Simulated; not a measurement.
Unnamed-code run on La2Mg (C2/c, 6 atoms in the cell): self-consistent single point

Computed with LDA (PW92), PAW files made with PBE (plane waves; the unnamed code).

Input as run:

Unnamed-code input:
```yaml
crystal:
  lattice:
    - [5.33914900, -3.12699900, 0.00000000]
    - [5.33914900, 3.12699900, 0.00000000]
    - [-3.52624900, 0.00000000, 5.65430600]
  atoms:
    - { symbol: La, position: [0.75838000, 0.58178000, 0.74598000] }
    - { symbol: La, position: [0.24162000, 0.41822000, 0.25402000] }
    - { symbol: La, position: [0.41822000, 0.24162000, 0.75402000] }
    - { symbol: La, position: [0.58178000, 0.75838000, 0.24598000] }
    - { symbol: Mg, position: [0.92238000, 0.07762000, 0.25000000] }
    - { symbol: Mg, position: [0.07762000, 0.92238000, 0.75000000] }
basis:
  ecutwfc: 420.0
kpoints:
  mp_grid: { grid: [4, 4, 3] }
hamiltonian:
  xc: lda
  pseudopotentials: { paw: { folder: ./paw }, kind: paw }
scf:
  occupations: { method: gaussian, width: 0.2 }
output:
  forces: true
  eigenvalues: true
  stress: true
```

Output, abridged:

```
WARN dft: RAYON_NUM_THREADS=1 ignored (pool sized by the plan → 1); use --threads N
Pseudopotentials: kind: paw
Pseudopotential: La, paw, valence charge 11
Pseudopotential: Mg, paw, valence charge 10
Crystal: 6 atoms, lattice volume = 188.803 Å³
Basis set: ecut = 420 eV, 3719 PW (Γ)
Bands: 39, of which v1, the nominal top of the filled ones, is band 32 counted from 1 (31 counted from 0)
Symmetry: 4 space group operations
Space group: C2/c (ITA 15), of the structure as read, at distance tolerance 5.7e-5 Å
k-points: 17 of 48
PAW frozen core: La, regenerated for the run's functional, and the local potential with it
PAW frozen core: Mg, regenerated for the run's functional, and the local potential with it
Initial density: superposition of atomic densities (chi_scale 0.1, normalization cell, long waves kept (reshape's long-wave potential 0.00 eV rms))
Initial wavefunctions: pseudopotential atomic-orbital guess
Eigensolver: davidson
Functional: x = slater, c = lda
SCF iter   1: F=—  HF=-28110.094980 eV  |F-HF|=—  |Δ(HF+E_count)|=         —  Δρ=2.81e-2  dr2=4.92e0  ethr=3.10e-3  ⟨swp⟩=6.5  Hψ=2917  notcnv=0
all-band conjugate gradients solve this SCF's bands
preconditioner: auto → Kerker (q_TF=auto, 2.278 Å⁻¹)
SCF iter   2: F=—  HF=-28109.176693 eV  |F-HF|=—  |Δ(HF+E_count)|=   9.18e-1  Δρ=1.65e-2  dr2=1.84e0  ethr=3.10e-3  ⟨swp⟩=3.4  Hψ=1105  notcnv=0
SCF iter   3: F=—  HF=-28108.602124 eV  |F-HF|=—  |Δ(HF+E_count)|=   5.75e-1  Δρ=3.56e-3  dr2=5.69e-2  ethr=2.88e-3  ⟨swp⟩=4.5  Hψ=1096  notcnv=0
SCF iter   4: F=—  HF=-28108.585350 eV  |F-HF|=—  |Δ(HF+E_count)|=   1.68e-2  Δρ=1.48e-3  dr2=5.50e-3  ethr=8.89e-5  ⟨swp⟩=2.2  Hψ=1330  notcnv=0
SCF iter   5: F=—  HF=-28108.583433 eV  |F-HF|=—  |Δ(HF+E_count)|=   1.92e-3  Δρ=2.98e-4  dr2=2.18e-4  ethr=8.59e-6  ⟨swp⟩=2.0  Hψ=1213  notcnv=0
SCF iter   6: F=—  HF=-28108.583396 eV  |F-HF|=—  |Δ(HF+E_count)|=   3.79e-5  Δρ=5.59e-5  dr2=1.20e-5  ethr=3.40e-7  ⟨swp⟩=3.0  Hψ=1328  notcnv=0
SCF iter   7: F=—  HF=-28108.583413 eV  |F-HF|=—  |Δ(HF+E_count)|=   1.73e-5  Δρ=1.31e-5  dr2=4.74e-7  ethr=1.87e-8  ⟨swp⟩=2.1  Hψ=860  notcnv=0
SCF iter   8: F=-28108.583413 eV  HF=-28108.583413 eV  |F-HF|=1.58e-8  |Δ(HF+E_count)|=   2.21e-8  Δρ=2.96e-6  dr2=2.85e-8  ethr=1.56e-10  ⟨swp⟩=13.9  Hψ=4190  notcnv=0
SCF 1 converged in 8 iterations: F = -28108.583413 eV  dr2 = 2.85e-8
SCF converged after 8 iterations
Free energy (F): -28108.583413 eV
Harris-Foulkes:  -28108.583413 eV  (|F-HF|=1.58e-8)
Internal energy: -28108.404600 eV  (E = F + TS)
E sigma→0 (E₀):  -28108.494006 eV
Entropy (-TS):   -0.178813 eV (-29.802 meV/atom)
Fermi energy:    9.664750 eV
--- Per-component energies (eV) ---
  E_band       = -861.483918
  E_kinetic    = 887.469214
  E_local      = -4734.752172  (includes V_loc(G=0)·N_el)
  E_nonlocal   = 755.596563
  E_hartree    = 1635.444776
  E_xc         = -619.558492
  E_vxc        = -647.101833  (∫ρ·V_xc dr)
  E_paw        = -21534.886388  (= ΣΔE_a)
  E_vpaw       = -393.585394  (= ΣTr[D̂ρ^β])
  E_aug_tail   = -0.000263  (compensation charges beyond the density's cutoff)
  E_ewald      = -4499.306101
  E_core_change = 1.588263  (= ΣΔE_core)
  E_smearing   = -0.178813  (= −TS)
  E_closure    = -0.000000  (closes the sum)
  Σ components = -28108.583413   (vs F -28108.583413, Δ=0.00e0)
--- Forces (eV/Å), atoms counted from 1 ---
  atom   1  La    -0.04425164     0.03101492     0.00858595
  atom   2  La     0.04425164    -0.03101492    -0.00858595
  atom   3  La     0.04425164     0.03101492    -0.00858595
  atom   4  La    -0.04425164    -0.03101492     0.00858595
  atom   5  Mg     0.00000000     0.04341454     0.00000000
  atom   6  Mg     0.00000000    -0.04341454     0.00000000
  max |Σ_I F_I| component: 1.39e-17 eV/Å
--- Stress (GPa, compression-positive) ---
       -2.320638       0.000000      -0.125339
        0.000000      -2.148106       0.000000
       -0.125339       0.000000      -1.909685
  P = ⅓ Tr σ = -2.1261 GPa (-21.261 kbar)
  The stress holds the Pulay correction. Without it, at fixed plane waves, as pw.x and ABINIT print it: P = -2.1320 GPa
--- Band table (eV; the first three rows and the last of 17) ---
  k-point 0: bands = ["-65.1415", "-65.1412", "-32.5852", "-32.5798", "-32.5635", "-32.5633", "-32.5615", "-32.5615", "-23.1781", "-22.9165", "-22.8901", "-22.8830", "-7.6326", "-7.2872", "-7.1895", "-7.0610", "-7.0597", "-6.5270", "-6.4878", [...]
  k-point 1: bands = ["-65.1414", "-65.1413", "-32.5839", "-32.5811", "-32.5635", "-32.5634", "-32.5615", "-32.5614", "-23.1145", "-22.9838", "-22.8885", "-22.8849", "-7.4376", "-7.1784", "-7.0848", "-7.0636", "-6.9174", "-6.6463", "-6.5114", [...]
  k-point 2: bands = ["-65.1415", "-65.1412", "-32.5852", "-32.5798", "-32.5635", "-32.5633", "-32.5615", "-32.5615", "-23.1453", "-22.9378", "-22.9111", "-22.8757", "-7.5602", "-7.3667", "-7.1663", "-7.0605", "-6.9418", "-6.5545", "-6.4984", [...]
  k-point 16: bands = ["-65.1414", "-65.1413", "-32.5839", "-32.5811", "-32.5635", "-32.5634", "-32.5615", "-32.5614", "-23.0691", "-23.0017", "-22.9339", "-22.8684", "-7.4821", "-7.3125", "-7.1162", "-7.0046", "-6.8386", "-6.6332", "-6.6270", [...]
```

The run converged in 8 iterations.

The starting cell comes from a database of computed structures (which also holds hypothetical and non-ambient phases and stackings), without a prior relaxation at this level. Its lattice was rescaled by a random factor within 2.5 % of one. The unnamed code's pressure includes its estimate of the finite-basis (Pulay) stress.
